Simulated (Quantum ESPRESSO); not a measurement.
# Worked example: self-consistent single point of NbIr3 (Pm-3m, 4 atoms in the cell) in Quantum ESPRESSO

Computed with LDA (PZ), GBRV 1.5 ultrasoft (LDA) pseudopotentials (plane waves; Quantum ESPRESSO).

This input was run:

```fortran
&CONTROL
  calculation = 'scf',
  prefix = 'run',
  outdir = './tmp/',
  pseudo_dir = './',
  tprnfor = .true.,
  tstress = .true.,
/
&SYSTEM
  ibrav = 0,
  celldm(1) = 7.452957003,
  nat = 4,
  ntyp = 2,
  ecutwfc = 40,
  ecutrho = 320,
  occupations = 'smearing',
  smearing = 'fermi-dirac',
  degauss = 0.0036749,
/
&ELECTRONS
  conv_thr = 1.0d-10,
  mixing_beta = 0.3,
/
ATOMIC_SPECIES
Nb    92.9064  nb_lda_v1.uspp.F.UPF
Ir   192.2170  ir_lda_v1.2.uspp.F.UPF
ATOMIC_POSITIONS {angstrom}
Nb    0.000000000    0.000000000    0.000000000
Ir    1.971967500    1.971967500    0.000000000
Ir    0.000000000    1.971967500    1.971967500
Ir    1.971967500    0.000000000    1.971967500
K_POINTS {automatic}
8 8 8  0 0 0
CELL_PARAMETERS {alat}
   1.000000000     0.000000000     0.000000000
   0.000000000     1.000000000     0.000000000
   0.000000000     0.000000000     1.000000000
```

The program printed (abridged):

```
     Message from routine setup:
     using ibrav=0 with symmetry is DISCOURAGED, use correct ibrav instead
     G-vector sticks info
     --------------------
     sticks:   dense  smooth     PW     G-vecs:    dense   smooth      PW
     Sum        1425     709    221                40099    14147    2517

     bravais-lattice index     =            0
     lattice parameter (alat)  =       7.4530  a.u.
     unit-cell volume          =     413.9862 (a.u.)^3
     number of atoms/cell      =            4
     number of atomic types    =            2
     number of electrons       =        58.00
     number of Kohn-Sham states=           35
     kinetic-energy cutoff     =      40.0000  Ry
     charge density cutoff     =     320.0000  Ry
     scf convergence threshold =      1.0E-10
     mixing beta               =       0.3000
     number of iterations used =            8  plain     mixing
     Exchange-correlation= SLA  PZ   NOGX NOGC
                           (   1   1   0   0   0   0   0)

     crystal axes: (cart. coord. in units of alat)
               a(1) = (   1.000000   0.000000   0.000000 )
               a(2) = (   0.000000   1.000000   0.000000 )
               a(3) = (   0.000000   0.000000   1.000000 )

     reciprocal axes: (cart. coord. in units 2 pi/alat)
               b(1) = (  1.000000  0.000000  0.000000 )
               b(2) = (  0.000000  1.000000  0.000000 )
               b(3) = (  0.000000  0.000000  1.000000 )

     ./nb_lda_v1.uspp.F.UPF
     Pseudo is Ultrasoft + core correction, Zval = 13.0
     Using radial grid of  887 points,  6 beta functions with:
     Q(r) pseudized with  6 coefficients,  rinner =    1.000   1.000   1.000
                                                       1.000   1.000

     ./ir_lda_v1.2.uspp.F.UPF
     Pseudo is Ultrasoft + core correction, Zval = 15.0
     Using radial grid of  983 points,  7 beta functions with:
     Q(r) pseudized with  8 coefficients,  rinner =    1.400   1.400   1.400
                                                       1.400   1.400

     atomic species   valence    mass     pseudopotential
     Nb               13.00    92.90640     Nb( 1.00)
     Ir               15.00   192.21700     Ir( 1.00)

     48 Sym. Ops., with inversion, found

   Cartesian axes

     site n.     atom                  positions (alat units)
         1        Nb     tau(   1) = (   0.0000000   0.0000000   0.0000000  )
         2        Ir     tau(   2) = (   0.5000000   0.5000000   0.0000000  )
         3        Ir     tau(   3) = (   0.0000000   0.5000000   0.5000000  )
         4        Ir     tau(   4) = (   0.5000000   0.0000000   0.5000000  )

     number of k points=    35  Fermi-Dirac smearing, width (Ry)=  0.0037
                       cart. coord. in units 2pi/alat
        k(    1) = (   0.0000000   0.0000000   0.0000000), wk =   0.0039062
        k(    2) = (   0.0000000   0.0000000   0.1250000), wk =   0.0234375
        k(    3) = (   0.0000000   0.0000000   0.2500000), wk =   0.0234375
   [... 32 lines left out ...]

     Dense  grid:    40099 G-vectors     FFT dimensions: (  45,  45,  45)

     Smooth grid:    14147 G-vectors     FFT dimensions: (  32,  32,  32)

     Initial potential from superposition of free atoms

     starting charge      56.4978, renormalised to      58.0000

     negative rho (up, down):  1.091E+00 0.000E+00

     Self-consistent Calculation

     iteration #  1     ecut=    40.00 Ry     beta= 0.30
     Davidson diagonalization with overlap
     ethr =  1.00E-02,  avg # of iterations =  2.0

     negative rho (up, down):  1.002E+00 0.000E+00

     total energy              =    -663.71067878 Ry
     estimated scf accuracy    <       2.70835510 Ry

     iteration #  2     ecut=    40.00 Ry     beta= 0.30
     Davidson diagonalization with overlap
     ethr =  4.67E-03,  avg # of iterations =  2.1

     negative rho (up, down):  9.806E-01 0.000E+00

     total energy              =    -663.86702025 Ry
     estimated scf accuracy    <       0.74065672 Ry

     iteration #  3     ecut=    40.00 Ry     beta= 0.30
     Davidson diagonalization with overlap
     ethr =  1.28E-03,  avg # of iterations =  1.9

     negative rho (up, down):  9.373E-01 0.000E+00

     total energy              =    -663.88036574 Ry
     estimated scf accuracy    <       0.15496218 Ry

   [... 8 blocks of this kind left out ...]

     iteration # 12     ecut=    40.00 Ry     beta= 0.30
     Davidson diagonalization with overlap
     ethr =  2.69E-11,  avg # of iterations =  4.2

     negative rho (up, down):  9.289E-01 0.000E+00

     total energy              =    -663.91409486 Ry
     estimated scf accuracy    <          1.7E-09 Ry

     iteration # 13     ecut=    40.00 Ry     beta= 0.30
     Davidson diagonalization with overlap
     ethr =  2.85E-12,  avg # of iterations =  3.3

     negative rho (up, down):  9.289E-01 0.000E+00

     End of self-consistent calculation

          k = 0.0000 0.0000 0.0000 (  1791 PWs)   bands (ev):

   -33.3684 -27.3220 -27.3220 -27.3220 -27.0848 -27.0848 -27.0848 -26.9160
   -26.9160 -26.9160  -9.4565  -9.4565  -9.4565  12.5149  15.3024  15.3024
    15.5427  15.9150  15.9150  15.9150  19.2108  19.2108  19.2108  21.5854
    21.5854  22.9324  23.5074  23.5074  23.5074  24.4814  24.4814  24.4814
    24.8510  24.8510  25.9373

          k = 0.0000 0.0000 0.1250 (  1787 PWs)   bands (ev):

   -33.3689 -27.3133 -27.3133 -27.3070 -27.0874 -27.0874 -27.0856 -26.9313
   -26.9223 -26.9223  -9.4671  -9.4585  -9.4585  12.7345  15.4229  15.4812
    15.6829  16.0063  16.0657  16.0657  19.0498  19.3216  19.3216  21.3883
    21.6245  22.4254  22.4254  22.7054  23.4416  23.5078  24.4898  24.4898
    24.6842  24.7986  25.9249

   [... 33 blocks of this kind left out ...]

     the Fermi energy is    22.0035 ev

!    total energy              =    -663.91409487 Ry
     estimated scf accuracy    <          3.1E-11 Ry
     smearing contrib. (-TS)   =      -0.00113081 Ry
     internal energy E=F+TS    =    -663.91296405 Ry

     The total energy is F=E-TS. E is the sum of the following terms:
     one-electron contribution =     -47.39856784 Ry
     hartree contribution      =      70.76596684 Ry
     xc contribution           =    -169.01179788 Ry
     ewald contribution        =    -518.26856516 Ry

     convergence has been achieved in  13 iterations

     negative rho (up, down):  9.289E-01 0.000E+00

     Forces acting on atoms (cartesian axes, Ry/au):

     atom    1 type  1   force =     0.00000000    0.00000000    0.00000000
   [... zero for the other atoms too ...]

     Total force =     0.000000     Total SCF correction =     0.000000

     negative rho (up, down):  9.289E-01 0.000E+00
          total   stress  (Ry/bohr**3)                   (kbar)     P=     -204.11
  -0.00138751   0.00000000   0.00000000         -204.11        0.00        0.00
   0.00000000  -0.00138751   0.00000000            0.00     -204.11        0.00
   0.00000000   0.00000000  -0.00138751            0.00        0.00     -204.11

   JOB DONE.
```

The run converged in 13 iterations.

The starting cell comes from a database of computed structures (which also holds hypothetical and non-ambient phases and stackings), without a prior relaxation at this level. Its lattice was rescaled by a random factor within 2.5 % of one. Spin polarisation is off. With a pressure of about -20 GPa the cell is away from its equilibrium volume at this level.

Cost on one core of a shared machine: roughly 30 s.
